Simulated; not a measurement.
A geometry from early in the relaxation of the (111) surface of rutile IrO2 in its 1x1 cell (cut with top plane O, bottom plane O), outermost plane spacing 0.26 Å in the ideal cut, with 2 O a cell over the bulk's ratio.

```
CELL_PARAMETERS angstrom
      5.53403     0.00000     0.00000
      1.82721     5.22367     0.00000
      0.00000     0.00000    26.00000
ATOMIC_POSITIONS crystal
  O  0.59647 0.59647 0.31628
  Ir 0.37589 0.37589 0.32642
  O  0.06746 0.68432 0.32642
  O  0.68432 0.06746 0.32642
  O  0.15531 0.15531 0.33656
  Ir 0.75178 0.75178 0.36982
  O  0.34825 0.34825 0.40307
  Ir 0.12767 0.12767 0.41321
  O  0.81924 0.43610 0.41321
  O  0.43610 0.81924 0.41321
  O  0.90709 0.90709 0.42335
  Ir 0.50356 0.50356 0.45661
  O  0.10003 0.10003 0.48986
  Ir 0.87945 0.87945 0.50000
  O  0.57102 0.18788 0.50000
  O  0.18788 0.57102 0.50000
  O  0.65887 0.65887 0.51014
  Ir 0.25534 0.25534 0.54339
  O  0.85180 0.85180 0.57665
  Ir 0.63123 0.63123 0.58679
  O  0.32280 0.93966 0.58679
  O  0.93966 0.32280 0.58679
  O  0.41065 0.41065 0.59693
  Ir 0.00712 0.00712 0.63018
  O  0.60358 0.60358 0.66344
  Ir 0.38301 0.38301 0.67358
  O  0.07458 0.69144 0.67358
  O  0.69144 0.07458 0.67358
  O  0.16243 0.16243 0.68372
```

Slab: 29 atoms, Ir9O20, 9.6 Å thick at the start (thin: gaps and levels are the slab's own); k 7x7x1, smearing 0.1 eV, dipole-corrected; one frame; start symmetry kept, larger cells not searched; no spin, no spin-orbit, no U.

Q: Which of the free atoms feel forces over three tenths of the largest in PBE, and what are they?

A: 

| atom | Fx (eV/Å) | Fy | Fz |
|---|---|---|---|
| Ir6 | 0.49 | 0.35 | -4.17 |
| Ir24 | -0.49 | -0.35 | 4.17 |
| Ir2 | 0.60 | 0.42 | 2.41 |
| Ir26 | -0.60 | -0.42 | -2.41 |
| Ir8 | 0.40 | 0.28 | -1.84 |
| Ir20 | -0.40 | -0.28 | 1.84 |
| O3 | 0.14 | -1.63 | 0.48 |
| O4 | -1.49 | 0.66 | 0.48 |
| O27 | 1.49 | -0.66 | -0.48 |
| O28 | -0.14 | 1.63 | -0.48 |
| O1 | -0.74 | -0.52 | 1.06 |
| O29 | 0.74 | 0.52 | -1.06 |
